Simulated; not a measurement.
Surface energy of the (221) surface of fcc Cu in its 1x1 cell, outermost plane spacing 0.60 Å in the ideal cut, worked from total energies, which count from the potentials' own zero.

Calculation: PBE (plane waves to 420 eV, PAW).

Slab: 18 atoms, 10.3 Å thick at the start (thin: gaps and levels are the slab's own); k 15x5x1, smearing 0.1 eV, dipole-corrected; all atoms relaxed; held to the start's symmetry, so lower structures may exist; no spin, no spin-orbit, no U.

| quantity | value |
|---|---|
| slab, Cu18 | -119249.4615 eV |
| bulk cell, Cu, on the slab's in-plane mesh | -6625.1741 eV |
| area of one face | 19.765 Å² |

Task: What surface energy follows, as the mean over the slab's two faces?

Result: the slab holds N = 18 bulk cells, so E(slab) − N·E(bulk) = 3.672 eV. Divided by 2A = 39.53 Å² this is 92.9 meV/Å², and with 1 eV/Å² = 16.02 J/m², γ = 1.49 J/m².
